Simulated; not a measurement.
## LiF: response to strain

The reference is LiF in the rock salt structure (space group Fm-3m, No. 225; a = 4.0079 Å). Axes: x, y, z lie along the cube axes.

Strains are applied to the cell and any free atomic positions relax.

Computed with PBEsol, no SOC.

Candidates:
(a) uniaxial strain ε_zz = −2.00 %
(b) uniaxial strain ε_zz = −2.50 %
(c) uniaxial strain ε_zz = −1.50 %

Notes on the quantities. energy relative to the base: free energy F.

Task: Order them by energy relative to the base, highest first.

Result: (b) uniaxial strain ε_zz = −2.50 % (+2.2 meV/atom), (a) uniaxial strain ε_zz = −2.00 % (+1.3 meV/atom), (c) uniaxial strain ε_zz = −1.50 % (+0.7 meV/atom)

Stability against distortions was not tested.
